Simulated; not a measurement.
Given:

```
CELL_PARAMETERS angstrom
      3.83129     0.00000     0.00000
      0.00000     3.83129     0.00000
      1.91564    -1.91564     2.68869
ATOMIC_POSITIONS crystal
  Mg 0.00000 0.00000 0.00000
  Se 0.50000 0.50000 0.00000
```

No spin polarisation.

The values are results of LDA/PAW, no spin-orbit coupling, not measurements. Γ-centred 11×11×11 mesh, Fermi–Dirac width 0.05 eV.

Q: Predict the pressure, gap character and band gap.

A: 
- Pressure (mean of the normal stresses, compression positive) = -0.49 GPa
- Gap character = indirect, Γ → M
- Band gap = 1.67 eV

The cells carry an imposed strain or load. No phonon test of stability was made. The cell was made from MgSe in the rock salt structure (space group Fm-3m, No. 225) by this change: biaxial strain +0.50 %, plane normal [001], relaxed out of plane.
